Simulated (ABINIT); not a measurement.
Troubleshooting ABINIT: a failed run on BaTl₂ (P6_3/mmc, 6 atoms in the cell). The aim is a self-consistent single point with DFT, PBEsol, plane waves, norm-conserving pseudopotentials (PseudoDojo nc-sr-04 PBEsol standard).

Cell that was meant: a = 5.2941 Å, b = 5.2941 Å, c = 8.6283 Å, α = 90.00°, β = 90.00°, γ = 120.00°.

Part of the input:

```
         0.6666666667    0.3333333333    0.5462700000
         0.6666666667    0.3333333333    0.9537300000
         0.3333333333    0.6666666667    0.0462700000
ecut 31 eV
ixc -116133
occopt 7
tsmear 0.136 eV
```

Output (repeated stretches shortened):

```
             1    4.393460    0.899003
             2   -2.697741   -0.589563
 pspatm: atomic psp has been read  and splines computed

   1.39751108E+04                                ecore*ucvol(ha*bohr**3)
 ==== Info on pseudopotentials ====
  Norm-conserving pseudopotentials
  Number of pseudopotentials ..    2
  Number of types of atoms   ..    2
  Scalar calculation (no spin-orbit term)
  Nonlocal part applied using Legendre polynomials
  Max number of non-local projectors over l and type   2
  Highest angular momentum +1 .......   4
  Max number of (l,n)   components ..   8
  Max number of (l,m,n) components ..   8

 Pseudo-Core Charge Info:
   Number of radial points for pseudo-core charge .. 2501
   XC core-correction treatment (optnlxccc) ........    1
   Radius for pseudo-core charge for each type .....

  - Atom type    1 has pseudo-core radius ..  4.8300
  - Atom type    2 has pseudo-core radius ..  4.5100

 Info on the Q-grid used for form factors in spline form:
   Number of q-points for radial functions ffspl ..   3001
   Number of q-points for vlspl ...................   3001
   vloc is computed in Reciprocal Space
   model core charge treated in real-space

  XC functional for type 1 is -116133
  Pseudo valence available: yes
  XC functional for type 2 is -116133
  Pseudo valence available: yes

--- !ERROR
src_file: m_gstate.F90
src_line: 617
mpi_rank: 0
message: |
    Number of bands nband= 46 > number of planewaves npw= 39
    The number of eigenvectors cannot be greater that the size of the Hamiltonian!
    Action: decrease nband or, alternatively, increase ecut
...

 abinit_abort: decision taken to exit. Check above messages for more info
Abort(13) on node 0 (rank 0 in comm 0): application called MPI_Abort(MPI_COMM_WORLD, 13) - process 0

--- !ERROR
src_file: m_gstate.F90
src_line: 617
mpi_rank: 0
message: |
    Number of bands nband= 46 > number of planewaves npw= 39
    The number of eigenvectors cannot be greater that the size of the Hamiltonian!
    Action: decrease nband or, alternatively, increase ecut
...
```

Problem. From the messages shown, name the fault and mend the input.

Solution. The fault is an energy in the wrong unit; here the program stops on it instead of giving results. To fix it, correct the unit label: the cutoff was meant as 31 hartree (62 Ry), not 31 eV. Converting 31 eV to another unit would leave the cutoff just as low. The program stopped before any SCF iteration.

An input that runs soundly differs in these lines (not the only fix; some lines may just follow from the change or write a value another way):
```diff
-ecut 31 eV
+ecut 62 Ry
```

With that input, the run converged in 14 iterations: free energy E − TS -8132.54 eV; Fermi level (on the code's own zero) 5.34 eV; pressure -1.40 GPa; largest force (vector length) 0.033 eV/Å (DFT, PBEsol, plane waves, norm-conserving pseudopotentials (PseudoDojo nc-sr-04 PBEsol standard)).

On the sound input: the starting cell comes from a database of computed structures (which also holds hypothetical and non-ambient phases and stackings), without a prior relaxation at this level. Without a gap this mesh is coarse (it stands for a supercell whose shortest vector is 17 Å).
